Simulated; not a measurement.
Data:

```yaml
crystal:
  lattice:
    - [4.32933, 0.00000, 0.00000]
    - [0.00000, 4.32933, 0.00000]
    - [0.00000, 0.00000, 11.76093]
  atoms:
    - { symbol: Hg, position: [0.00000, 0.00000, 0.50000] }
    - { symbol: Hg, position: [0.50000, 0.50000, 0.00000] }
    - { symbol: I, position: [0.50000, 0.00000, 0.14909] }
    - { symbol: I, position: [0.50000, 0.00000, 0.64909] }
    - { symbol: I, position: [0.00000, 0.50000, 0.35091] }
    - { symbol: I, position: [0.00000, 0.50000, 0.85091] }
```

Computed with PBEsol+D3BJ with spin-orbit coupling, rigid bands (plane waves, PAW). Cell: cell and atoms relaxed with PBEsol+d3bj.

Q: What conductivity effective mass do dilute electrons have at 300 K?

A: 0.131 (x), 0.131 (y), 0.23 (z) mₑ.

Q: Predict the hole conductivity mass (n e² τ/σ) at 300 K, by direction if it differs.

A: 0.27 (x), 0.27 (y), 0.78 (z) mₑ.

Q: And the band gap?

A: 0.65 eV at this level; semilocal functionals usually fall short of the measured gap.

Rigid bands, one relaxation time for all states, no polarons. Geometry: cell and atoms relaxed with PBEsol+D3(BJ).

Formula and space group known from diffraction (Crystallography Open Database), not checked to be the room-temperature form: HgI2 (P4_2/nmc). PBEsol with a dispersion correction tends to overbind, so the cell can be several per cent short, in bad cases over ten, which usually narrows a gap: HgI2 (P4_2/nmc).
